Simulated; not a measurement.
Start from Te (space group P3_121, No. 152; a = 4.5209 Å, c = 5.9543 Å; made of chains).

(Cell as relaxed with PBE.)

Levels (PAW): PBE (420 eV, no SOC); r2SCAN (500 eV, no spin-orbit coupling).

Each level relaxes its own structure.

```json
[
 {"base": "volume per atom", "PBE": "35.13 Å³", "r2SCAN": "36.44 Å³"},
 {"base": "lattice parameter a", "PBE": "4.521 Å", "r2SCAN": "4.624 Å"},
 {"base": "band gap", "PBE": "0.23 eV", "r2SCAN": "0.55 eV"}
]
```

Modification: cell and atoms relaxed at a pressure of 7.5 GPa.

| quantity | PBE | r2SCAN |
|---|---|---|
| c/a ratio | 1.462 | 1.443 |
| shortest interatomic distance | 2.925 Å | 2.874 Å |

PBE's c/a ratio lies 0.0199 above r2SCAN's; PBE's shortest interatomic distance lies 0.051 Å above r2SCAN's (1.8 %). Neither level is exact; r2SCAN is the comparison here, not a measurement.

The mesh was chosen for an insulator and is coarse for the gapless case. Spin-orbit coupling, missing from the scalar runs, can matter with Te. Load acts through the strain it causes; cell and atoms are relaxed under it. Whether these cells are dynamically stable was not tested. Competing high-pressure phases were not computed. No dispersion term is included, though the crystal is made of layers, chains or molecules, so its spacings can come out too wide. The zero or small gap of Te and Te under pressure 7.5 GPa can change with the level of theory.
